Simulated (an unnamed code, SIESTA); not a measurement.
A SIESTA input for a self-consistent single point of Si (P1, 4 atoms in the cell) (DFT, GGA PBEsol, numerical atomic orbitals DZP, PseudoDojo PBEsol standard norm-conserving potentials (rewritten from UPF to PSML)):

```
# files in the folder: Si.psml (PseudoDojo PBEsol standard)
SystemName  Si
SystemLabel si

NumberOfAtoms                4
NumberOfSpecies              1
%block ChemicalSpeciesLabel
  1 14 Si
%endblock ChemicalSpeciesLabel
LatticeConstant              1.0 Bohr
%block LatticeVectors
     7.240145496    0.000000000    0.000000000
    -3.620072748    6.270149076    0.000000000
     0.000000000    0.000000000   11.966917451
%endblock LatticeVectors
AtomicCoordinatesFormat      Ang
%block AtomicCoordinatesAndAtomicSpecies
    -0.013568620    2.210740320    0.437634703  1
     1.925406878    1.090838891    5.929257436  1
     1.886160752    1.093908060    3.549971783  1
     0.033320990    2.240552729    2.748376078  1
%endblock AtomicCoordinatesAndAtomicSpecies

XC.functional                GGA
XC.authors                   PBEsol
PAO.BasisSize                DZP
PAO.EnergyShift              0.005 Ry
MeshCutoff                   350 Ry
%block kgrid.MonkhorstPack
    7   0   0  0.0
    0   7   0  0.0
    0   0   4  0.0
%endblock kgrid.MonkhorstPack
OccupationFunction           FD
ElectronicTemperature        116.05 K

MaxSCFIterations             150
SCF.Mixer.Method             Pulay
SCF.Mixer.Weight             0.2
SCF.Mixer.History            6
SCF.DM.Tolerance             1.0E-04
Diag.ParallelOverK           true
WriteForces                  true
```

Problem. Write the same calculation as an input for the unnamed code.

Solution. This is the input that was run; spellings and numerical settings could be chosen otherwise.

Unnamed-code input:
```yaml
crystal:
  lattice:
    - [3.83132000, 0.00000000, 0.00000000]
    - [-1.91566000, 3.31802000, 0.00000000]
    - [0.00000000, 0.00000000, 6.33262000]
  atoms:
    - { symbol: Si, position: [0.32960000, 0.66628300, 0.06910800] }
    - { symbol: Si, position: [0.66692500, 0.32876200, 0.93630400] }
    - { symbol: Si, position: [0.65714400, 0.32968700, 0.56058500] }
    - { symbol: Si, position: [0.34633100, 0.67526800, 0.43400300] }
kpoints:
  mp_grid: { grid: [7, 7, 4] }
hamiltonian:
  xc: pbesol
  pseudopotentials: { kind: paw }
scf:
  occupations: { method: fermi_dirac, width: 0.01 }
output:
  forces: true
  eigenvalues: true
  stress: true
```

Basis settings and potentials, where a program has them, do not carry over. This input uses DFT, PBEsol, plane waves, default PAW files made with PBE.

The starting cell comes from a database of computed structures (which also holds hypothetical and non-ambient phases and stackings), without a prior relaxation at this level. Its atoms were displaced at random from the sites of space group no. 194.
